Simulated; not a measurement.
**Worked example: self-consistent single point of a (001) slab of TaC (cut from a parent of space group no. 225; 8 atoms in the cell)**

Method: PBE (plane waves, PAW).

This input was run:

Input:
```yaml
# TaC
crystal:
  lattice:
    - [3.100451, 0.000000, 0.000000]
    - [-3.100451, 3.100451, 0.000000]
    - [0.000000, 0.000000, 16.701600]
  atoms:
    - { symbol: C, position_ang: [1.550226, 1.550226, 7.233797] }
    - { symbol: C, position_ang: [0.000000, 0.000000, 5.000008] }
    - { symbol: C, position_ang: [1.550226, 1.550226, 11.701592] }
    - { symbol: C, position_ang: [0.000000, 0.000000, 9.467703] }
    - { symbol: Ta, position_ang: [0.000000, 0.000000, 7.233797] }
    - { symbol: Ta, position_ang: [1.550226, 1.550226, 5.000008] }
    - { symbol: Ta, position_ang: [0.000000, 0.000000, 11.701592] }
    - { symbol: Ta, position_ang: [1.550226, 1.550226, 9.467703] }
kpoints:
  mp_grid: { grid: [10, 10, 1] }
hamiltonian:
  xc: pbe
  pseudopotentials: { kind: paw }
efield:
  axis: 3
  dipole_correction: true
scf:
  occupations: { method: cold, width: 0.2 }
output:
  forces: true
  eigenvalues: true
```

The program printed (abridged):

```
WARN basis.ecutwfc = 420 eV, the default
WARN dft: RAYON_NUM_THREADS=1 ignored (pool sized by the plan → 1); use --threads N
Pseudopotentials: kind: paw
Pseudopotential: C, paw, valence charge 4
Pseudopotential: Ta, paw, valence charge 13
Crystal: 8 atoms, lattice volume = 160.549 Å³
Basis set: ecut = 420 eV, 3175 PW (Γ), exchange–correlation on 48×60×240 points (8 copies of the dense FFT grid, shifted against one another)
Bands: 42, of which v1, the nominal top of the filled ones, is band 34 counted from 1 (33 counted from 0)
Symmetry: 8 space group operations
k-points: 21 of 100
Initial density: superposition of atomic densities (neutral atoms: chi_scale 0, normalization atom), corrected by the library's trained network
Initial wavefunctions: pseudopotential atomic-orbital guess
Eigensolver: davidson
Functional: x = pbe(κ = 0.804, μ = 0.2195149727645171), c = pbe(β = 0.06672455060314922)
SCF iter   1: F=—  HF=-40735.101270 eV  |F-HF|=—  |Δ(HF+E_count)|=         —  Δρ=4.84e-3  dr2=2.30e-1  ethr=1.77e-3  p=-0.000 e·Å  D=-6.08e-6 V/Å  ΔV_dip=0.00 eV  dr2_dipole=1.30e-7  V_vac-E_F(+/−)=3.70/3.70 eV  ⟨swp⟩=7.1  Hψ=3998  notcnv=0
all-band conjugate gradients solve this SCF's bands
efield: sawtooth ramp at fractional position 0.9500 (placed from the atoms, in the widest stretch of the axis that holds none …
preconditioner: auto → LDOS
SCF iter   2: F=—  HF=-40735.090595 eV  |F-HF|=—  |Δ(HF+E_count)|=   1.07e-2  S|Δr|=    0.00e0  Δρ=3.84e-3  dr2=3.12e-2  ethr=3.38e-4  p=0.000 e·Å  D=7.99e-6 V/Å  ΔV_dip=-0.00 eV  dr2_dipole=8.44e-8  V_vac-E_F(+/−)=3.49/3.49 eV  ⟨swp⟩=2.0  Hψ=1401  [...]
SCF iter   3: F=—  HF=-40735.084958 eV  |F-HF|=—  |Δ(HF+E_count)|=   5.64e-3  S|Δr|=    0.00e0  Δρ=1.16e-3  dr2=7.92e-3  ethr=4.59e-5  p=-0.000 e·Å  D=-2.52e-6 V/Å  ΔV_dip=0.00 eV  dr2_dipole=2.92e-8  V_vac-E_F(+/−)=3.46/3.46 eV  ⟨swp⟩=2.2  Hψ=1245  [...]
SCF iter   4: F=—  HF=-40735.084040 eV  |F-HF|=—  |Δ(HF+E_count)|=   9.18e-4  S|Δr|=    0.00e0  Δρ=2.55e-4  dr2=8.17e-4  ethr=1.16e-5  p=-0.000 e·Å  D=-1.89e-6 V/Å  ΔV_dip=0.00 eV  dr2_dipole=4.51e-8  V_vac-E_F(+/−)=3.41/3.41 eV  ⟨swp⟩=2.0  Hψ=1175  [...]
SCF iter   5: F=—  HF=-40735.083979 eV  |F-HF|=—  |Δ(HF+E_count)|=   6.08e-5  S|Δr|=    0.00e0  Δρ=7.37e-5  dr2=3.77e-5  ethr=1.20e-6  p=-0.000 e·Å  D=-3.23e-6 V/Å  ΔV_dip=0.00 eV  dr2_dipole=2.63e-9  V_vac-E_F(+/−)=3.38/3.38 eV  ⟨swp⟩=2.1  Hψ=1191  [...]
SCF iter   6: F=—  HF=-40735.084060 eV  |F-HF|=—  |Δ(HF+E_count)|=   8.16e-5  S|Δr|=    0.00e0  Δρ=2.30e-5  dr2=2.62e-6  ethr=5.54e-8  p=-0.000 e·Å  D=-5.75e-6 V/Å  ΔV_dip=0.00 eV  dr2_dipole=2.91e-9  V_vac-E_F(+/−)=3.36/3.36 eV  ⟨swp⟩=2.4  Hψ=1246  [...]
SCF iter   7: F=—  HF=-40735.084060 eV  |F-HF|=—  |Δ(HF+E_count)|=   1.63e-7  S|Δr|=    0.00e0  Δρ=8.93e-6  dr2=2.95e-7  ethr=3.85e-9  p=-0.000 e·Å  D=-5.80e-6 V/Å  ΔV_dip=0.00 eV  dr2_dipole=3.01e-9  V_vac-E_F(+/−)=3.36/3.36 eV  ⟨swp⟩=2.7  Hψ=1538  [...]
SCF iter   8: F=-40735.084060 eV  HF=-40735.084060 eV  |F-HF|=2.67e-8  |Δ(HF+E_count)|=   5.15e-8  S|Δr|=    0.00e0  Δρ=3.02e-6  dr2=3.46e-8  ethr=1.47e-10  p=-0.000 e·Å  D=-5.94e-6 V/Å  ΔV_dip=0.00 eV  dr2_dipole=1.11e-10  V_vac-E_F(+/−)=3.36/3.36 [...]
WARN: efield: at this solve's end the planar-averaged density reaches 8.77e-4 e/Å³ inside the ramp window [0.8901, 0.1099] (bound 1e-5 e/Å³) …
SCF 1 converged in 8 iterations: F = -40735.084060 eV  dr2 = 3.46e-8
SCF converged after 8 iterations
Stability not checked (fill_not_monotonic)
Free energy (F): -40735.084060 eV
Harris-Foulkes:  -40735.084060 eV  (|F-HF|=2.67e-8)
Internal energy: -40735.075124 eV  (E = F + TS)
E sigma→0 (E₀):  -40735.081082 eV
Entropy (-TS):   -0.008936 eV (-1.117 meV/atom)
Fermi energy:    9.510942 eV
Dipole field:    D = 0.000010 V/Å  (p = 0.000009 e·Å, saw-weighted, corrected)
Work function:   Φ+ = withheld (plateau slope 9.1e-2 eV/Å)   Φ− = withheld (plateau slope 9.1e-2 eV/Å)
Levels:          The Fermi level and band energies are counted from a zero that moves with the ramp; work functions are not
Vacuum region:   at the solve's end the planar-averaged density reaches 8.77e-4 e/Å³ inside the ramp window [0.8901, 0.1099] (bound 1e-5 e/Å³)
--- Per-component energies (eV) ---
  E_band       = -958.166664
  E_kinetic    = 1824.620092
  E_local      = -29478.727417  (includes V_loc(G=0)·N_el)
  E_nonlocal   = 165.207444
  E_hartree    = 14034.989431
  E_xc         = -1069.852973
  E_vxc        = -1059.385979  (∫ρ·V_xc dr)
  E_paw        = -33983.798401  (= ΣΔE_a)
  E_vpaw       = -479.880833  (= ΣTr[D̂ρ^β])
  E_aug_tail   = 0.000668  (compensation charges beyond the density's cutoff)
  E_efield     = 0.000000  (sawtooth field / dipole correction)
  E_vefield    = 0.000000  (∫n·V_field dr)
  E_ewald      = 7772.486030
  E_smearing   = -0.008936  (= −TS)
  E_closure    = 0.000000  (closes the sum)
  Σ components = -40735.084060   (vs F -40735.084060, Δ=0.00e0)
--- Forces (eV/Å), atoms counted from 1 ---
  atom   1  C     -0.00000000    -0.00000000    -1.05561281
  atom   2  C     -0.00000000     0.00000000    -1.30374246
  atom   3  C      0.00000000    -0.00000000     1.30308378
  atom   4  C      0.00000000     0.00000000     1.05631595
  atom   5  Ta     0.00000000     0.00000000     0.03103789
  atom   6  Ta     0.00000000    -0.00000000     2.03327927
  atom   7  Ta    -0.00000000     0.00000000    -2.03406242
  atom   8  Ta    -0.00000000    -0.00000000    -0.03030972
  max |Σ_I F_I| component: 1.05e-5 eV/Å
--- Band table (eV; the first three rows and the last of 21) ---
  k-point 0: bands = ["-59.1212", "-59.1172", "-59.0790", "-59.0486", "-26.0493", "-25.9213", "-25.6995", "-25.5923", "-25.5923", "-25.4964", "-25.4964", "-25.4748", "-25.4010", "-25.4010", "-25.3656", "-25.3656", "-5.0089", "-3.9114", "-3.1259", [...]
  k-point 1: bands = ["-59.1186", "-59.1151", "-59.0771", "-59.0479", "-26.0352", "-25.9269", "-25.7309", "-25.6217", "-25.5818", "-25.5185", "-25.5080", "-25.4893", "-25.4115", "-25.4068", "-25.3971", "-25.3646", "-4.8148", "-3.7269", "-2.9604", [...]
  k-point 2: bands = ["-59.1117", "-59.1093", "-59.0720", "-59.0464", "-25.9990", "-25.9567", "-25.8222", "-25.6884", "-25.6210", "-25.5529", "-25.5465", "-25.5088", "-25.4706", "-25.4281", "-25.3873", "-25.3629", "-4.2637", "-3.2046", "-2.4999", [...]
  k-point 20: bands = ["-59.0749", "-59.0748", "-59.0312", "-59.0311", "-26.0265", "-26.0265", "-25.8876", "-25.8876", "-25.7509", "-25.7509", "-25.7489", "-25.7489", "-25.6820", "-25.6820", "-25.6541", "-25.6541", "-3.0510", "-3.0509", "-2.1701", [...]
```

The run converged in 8 iterations.

The starting cell comes from a database of computed structures (which also holds hypothetical and non-ambient phases and stackings), without a prior relaxation at this level. The slab is cut from that crystal, and its faces are unrelaxed. Its lattice was rescaled in the plane by a random factor within 2.5 % of one. Spin-orbit coupling is off. Spin polarisation is off. Forces in this geometry exceed 1 eV/Å.
